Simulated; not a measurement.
# F on the 1x1 (0001) surface of hexagonal WC (cut with top plane W), one in a 2x1 cell, started at the site 'bridge W-W (span 2.9 Å)'

Method: PBE (plane waves to 420 eV, PAW).

Slab: 15 atoms, 8.4 Å thick at the start under the adsorbate (thin: gaps and levels are the slab's own); k 6x12x1, smearing 0.1 eV, dipole-corrected; 6 atoms held, the rest relaxed; start symmetry kept, larger cells not searched; no spin, no spin-orbit, no U, no dispersion correction. At the end it is bonded to 3 W. In PBE it is, or lies within 0.03 eV of, the lowest of the starts that converged.

```json
{
 "adsorption energy against ½ F2(g)": "-353 kJ/mol",
 "work_function_of_the_top_face": "4.10 eV",
 "change_of_the_work_function": "-0.79 eV",
 "change_of_the_step_from_the_bottom_to_the_top_vacuum_level_against_the_clean_slab": "-0.77 eV",
 "energy_released_by_relaxation": "0.40 eV",
 "height of the binding atom over the mean of the host atoms within 0.3 Å of the top one": "1.435 Å",
 "nearest_host_atoms_of_the_binding_atom": "W at 2.23 Å, W at 2.24 Å, C at 2.77 Å",
 "largest_move_of_a_host_atom": "0.04 Å",
 "note": "in the relaxation the adsorbate left its starting site by 0.9 Å",
 "cost": "roughly 9 core-minutes"
}
```

A negative adsorption energy means that the adsorbate is more stable on the surface than in its reference.
